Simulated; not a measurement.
Start from MoSi2 (space group I4/mmm, No. 139; a = 3.202 Å, c = 7.819 Å). Axes: x, y, z lie along a, b, c of the conventional cell.

Computed with r2SCAN/PAW, no spin-orbit coupling.

Strains are applied to the cell and any free atomic positions relax; under biaxial strain the out-of-plane vector relaxes too; under stress the whole cell relaxes.

One change was made to it. Results:

The energy is nearly the same; the volume per atom stays essentially unchanged (13.36 Å³ before, 13.35 Å³ after); the band gap is still zero.

### Question
Name the change that was made.
A) biaxial strain +2.18 %, plane normal [001], relaxed out of plane
B) uniaxial strain ε_yy = −1.24 %
C) uniaxial stress, 0.5 GPa compression along z

### Answer
C, uniaxial stress, 0.5 GPa compression along z. For comparison, the energy relative to the base in the other runs: uniaxial strain ε_yy = −1.24 % gives +2.7 meV/atom; biaxial strain +2.18 %, plane normal [001], relaxed out of plane gives +19 meV/atom.

The mesh was chosen for an insulator and is coarse for the gapless case. Without a gap, meshes like the base's 14×14×14 leave anisotropic stresses uncertain by several tenths of a GPa, and small strain energies with them. Stability under load was not tested beyond the relaxation. All final runs are without spin polarisation.
